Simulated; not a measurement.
## How far PBE and r2SCAN part for Zr, uniaxial strain ε_xx = −0.83 %

The parent structure is Zr in the hcp (Mg type) structure (space group P6_3/mmc, No. 194; a = 3.231 Å, c = 5.179 Å; relaxed with 0.1 eV smearing). Axes: x lies along a and z along c of the hexagonal cell.

(Cell as relaxed with PBE.)

Levels (PAW, earlier PAW set): PBE (420 eV, no SOC); r2SCAN (500 eV, no spin-orbit coupling).

Each level relaxes its own structure.

```csv
base,PBE,r2SCAN
volume per atom,23.41 Å³,23.51 Å³
lattice parameter a,3.231 Å,3.244 Å
band gap,zero,zero
```

Perturbation: uniaxial strain ε_xx = −0.83 %, all other strain components held at zero; the atoms relax in the strained cell.

```tsv
quantity	PBE	r2SCAN
shortest interatomic distance	3.182 Å	…
stress (xx, yy, zz, yz, xz, xy; compression positive)	(1.2, 0.6, 0.6, 0.0, 0.0, 0.0) GPa	…
energy relative to the base (free energy F)	+0.7 meV/atom	…
band gap	zero	…
```

**Question.** What does r2SCAN give?

**Answer.** 
- shortest interatomic distance, r2SCAN: 3.177 Å
- stress (xx, yy, zz, yz, xz, xy; compression positive), r2SCAN: (1.2, 0.6, 0.5, 0.0, 0.0, 0.0) GPa
- energy relative to the base (free energy F), r2SCAN: +0.8 meV/atom
- band gap, r2SCAN: zero

PBE's shortest interatomic distance lies 0.0056 Å above r2SCAN's (0.2 %); the two agree on the band gap. Neither level is exact; r2SCAN is the comparison here, not a measurement.

Stability against distortions was not tested. The final runs are not spin-polarised.
